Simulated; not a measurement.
Output of an unnamed-code run (abridged):

```
WARN basis.ecutwfc = 420 eV, the default
WARN dft: RAYON_NUM_THREADS=1 ignored (pool sized by the plan → 1); use --threads N
Pseudopotentials: kind: paw
Pseudopotential: Hf, paw, valence charge 26
Pseudopotential: Al, paw, valence charge 3
Pseudopotential: Si, paw, valence charge 4
Crystal: 6 atoms, lattice volume = 115.618 Å³
Basis set: ecut = 420 eV, 2225 PW (Γ), exchange–correlation on 72×72×72 points (8 copies of the dense FFT grid, shifted against one another)
Bands: 67, of which v1, the nominal top of the filled ones, is band 56 counted from 1 (55 counted from 0)
Symmetry: 8 space group operations
Space group: I422 (ITA 97), of the structure as read, at distance tolerance 4.9e-5 Å
k-points: 30 of 216 (time reversal used)
PAW frozen core: Hf, regenerated for the run's functional, and the local potential with it
PAW frozen core: Al, regenerated for the run's functional, and the local potential with it
PAW frozen core: Si, regenerated for the run's functional, and the local potential with it
Initial density: superposition of atomic densities (chi_scale 0.1, normalization cell, long waves kept (reshape's long-wave potential 0.00 eV rms))
Initial wavefunctions: pseudopotential atomic-orbital guess
Eigensolver: davidson
Functional: x = pbesol(κ = 0.804, μ = 0.12345679012345678), c = pbesol(β = 0.046)
SCF iter   1: F=—  HF=-63545.161805 eV  |F-HF|=—  |Δ(HF+E_count)|=         —  Δρ=3.65e-2  dr2=1.92e0  ethr=3.10e-3  ⟨swp⟩=6.2  Hψ=7160  notcnv=0  defer=1
all-band conjugate gradients solve this SCF's bands
preconditioner: auto → Kerker (q_TF=auto, 2.710 Å⁻¹)
SCF iter   2: F=—  HF=-63544.702652 eV  |F-HF|=—  |Δ(HF+E_count)|=   4.59e-1  Δρ=2.19e-2  dr2=6.98e-1  ethr=1.73e-3  ⟨swp⟩=3.1  Hψ=3903  notcnv=0  defer=134
SCF iter   3: F=—  HF=-63544.543464 eV  |F-HF|=—  |Δ(HF+E_count)|=   1.59e-1  Δρ=8.94e-3  dr2=1.14e-1  ethr=6.29e-4  ⟨swp⟩=2.1  Hψ=3333  notcnv=0  defer=134
SCF iter   4: F=—  HF=-63544.427718 eV  |F-HF|=—  |Δ(HF+E_count)|=   1.16e-1  Δρ=3.53e-3  dr2=1.36e-2  ethr=1.02e-4  ⟨swp⟩=2.1  Hψ=3832  notcnv=0  defer=134
SCF iter   5: F=—  HF=-63544.427748 eV  |F-HF|=—  |Δ(HF+E_count)|=   3.02e-5  Δρ=5.58e-4  dr2=4.60e-4  ethr=1.22e-5  ⟨swp⟩=2.2  Hψ=3594  notcnv=0  defer=134
SCF iter   6: F=—  HF=-63544.428000 eV  |F-HF|=—  |Δ(HF+E_count)|=   2.52e-4  Δρ=1.66e-4  dr2=6.66e-5  ethr=4.15e-7  ⟨swp⟩=2.4  Hψ=3601  notcnv=0  defer=134
SCF iter   7: F=—  HF=-63544.428025 eV  |F-HF|=—  |Δ(HF+E_count)|=   2.52e-5  Δρ=4.80e-5  dr2=4.03e-6  ethr=6.00e-8  ⟨swp⟩=2.5  Hψ=3838  notcnv=0  defer=134
SCF iter   8: F=—  HF=-63544.428022 eV  |F-HF|=—  |Δ(HF+E_count)|=   3.18e-6  Δρ=1.26e-5  dr2=2.20e-7  ethr=3.63e-9  ⟨swp⟩=3.2  Hψ=3935  notcnv=0  defer=134
SCF iter   9: F=-63544.428022 eV  HF=-63544.428022 eV  |F-HF|=1.56e-9  |Δ(HF+E_count)|=   3.04e-8  Δρ=1.73e-6  dr2=2.34e-9  ethr=9.01e-11  ⟨swp⟩=15.0  Hψ=12784  notcnv=0
SCF 1 converged in 9 iterations: F = -63544.428022 eV  dr2 = 2.34e-9
SCF converged after 9 iterations
Free energy (F): -63544.428022 eV
Harris-Foulkes:  -63544.428022 eV  (|F-HF|=1.56e-9)
Internal energy: -63544.407555 eV  (E = F + TS)
E sigma→0 (E₀):  -63544.417788 eV
Entropy (-TS):   -0.020467 eV (-3.411 meV/atom)
Fermi energy:    15.681465 eV
--- Per-component energies (eV) ---
  E_band       = -158.626382
  E_kinetic    = 1697.194729
  E_local      = -27824.481594  (includes V_loc(G=0)·N_el)
  E_nonlocal   = 295.166639
  E_hartree    = 13508.693592
  E_xc         = -1152.057958
  E_vxc        = -1096.053665  (∫ρ·V_xc dr)
  E_paw        = -31257.193831  (= ΣΔE_a)
  E_vpaw       = -247.840018  (= ΣTr[D̂ρ^β])
  E_aug_tail   = 0.000381  (compensation charges beyond the density's cutoff)
  E_ewald      = -18816.784436
  E_core_change = 5.054924  (= ΣΔE_core)
  E_smearing   = -0.020467  (= −TS)
  E_closure    = -0.000000  (closes the sum)
  Σ components = -63544.428022   (vs F -63544.428022, Δ=0.00e0)
--- Forces (eV/Å), atoms counted from 1 ---
  atom   1  Hf    -0.00528612    -0.00528612     0.00000000
  atom   2  Hf     0.00528612    -0.00528612     0.00000000
  atom   3  Hf     0.00528612     0.00528612     0.00000000
  atom   4  Hf    -0.00528612     0.00528612     0.00000000
  atom   5  Al     0.00000000     0.00000000    -0.00000000
  atom   6  Si    -0.00000000    -0.00000000    -0.00000000
  max |Σ_I F_I| component: 1.11e-16 eV/Å
--- Stress (GPa, compression-positive) ---
       -2.118065       0.000000       0.000000
        0.000000      -2.118065       0.000000
        0.000000       0.000000      -2.235481
  P = ⅓ Tr σ = -2.1572 GPa (-21.572 kbar)
  The stress holds the Pulay correction. Without it, at fixed plane waves, as pw.x and ABINIT print it: P = -2.1957 GPa
--- Band table (eV; the first three rows and the last of 30) ---
  k-point 0: bands = ["-45.6654", "-45.6359", "-45.6003", "-45.6003", "-14.5539", "-14.5442", "-14.3905", "-14.3905", "-14.3387", "-14.3387", "-14.2863", "-14.2611", "-14.2452", "-13.9796", "-13.9606", "-13.9606", "4.3715", "4.3892", "4.3902", [...]
  k-point 1: bands = ["-45.6630", "-45.6352", "-45.6035", "-45.6003", "-14.5609", "-14.5272", "-14.4090", "-14.3762", "-14.3709", "-14.3351", "-14.2737", "-14.2510", "-14.2072", "-13.9923", "-13.9882", "-13.9611", "4.3742", "4.3895", "4.3909", [...]
  k-point 2: bands = ["-45.6579", "-45.6318", "-45.6120", "-45.6003", "-14.5696", "-14.4757", "-14.4549", "-14.3663", "-14.3656", "-14.3294", "-14.3020", "-14.2298", "-14.1297", "-14.0580", "-14.0148", "-13.9624", "4.3799", "4.3890", "4.3905", [...]
  k-point 29: bands = ["-45.6375", "-45.6238", "-45.6204", "-45.6204", "-14.5711", "-14.5531", "-14.4344", "-14.3360", "-14.3179", "-14.3179", "-14.2381", "-14.1822", "-14.0871", "-14.0871", "-14.0712", "-14.0712", "4.3896", "4.3916", "4.3960", [...]
```

The structure:

```
CELL_PARAMETERS angstrom
     -3.32953     3.32953     2.60735
      3.32953    -3.32953     2.60735
      3.32953     3.32953    -2.60735
ATOMIC_POSITIONS crystal
  Hf 0.40414 0.90414 0.80828
  Hf 0.90414 0.09586 0.50000
  Hf 0.09586 0.59586 0.19172
  Hf 0.59586 0.40414 0.50000
  Al 0.50000 0.50000 0.00000
  Si 0.00000 0.00000 0.00000
```

Problem. What input produced this log?

Solution. Other spellings and defaults could give the same log, and not every line can be read from it. The input that was run (DFT, PBEsol, plane waves, PAW files made with PBE):

Unnamed-code input:
```yaml
crystal:
  lattice:
    - [-3.32953000, 3.32953000, 2.60735000]
    - [3.32953000, -3.32953000, 2.60735000]
    - [3.32953000, 3.32953000, -2.60735000]
  atoms:
    - { symbol: Hf, position_ang: [4.35595751, 1.02642751, 1.30367500] }
    - { symbol: Hf, position_ang: [-1.02642751, 4.35595751, 1.30367500] }
    - { symbol: Hf, position_ang: [2.30310249, -1.02642751, 1.30367500] }
    - { symbol: Hf, position_ang: [1.02642751, 2.30310249, 1.30367500] }
    - { symbol: Al, position_ang: [0.00000000, 0.00000000, 2.60735000] }
    - { symbol: Si, position_ang: [0.00000000, 0.00000000, 0.00000000] }
kpoints:
  mp_grid: { grid: [6, 6, 6] }
hamiltonian:
  xc: pbesol
  pseudopotentials: { paw: { folder: ./paw }, kind: paw }
scf:
  occupations: { method: gaussian, width: 0.1 }
output:
  forces: true
  eigenvalues: true
  stress: true
```

The starting cell comes from a database of computed structures (which also holds hypothetical and non-ambient phases and stackings), without a prior relaxation at this level. Spin-orbit coupling is off. The unnamed code's pressure includes its estimate of the finite-basis (Pulay) stress.

The unnamed code is a first-principles code.
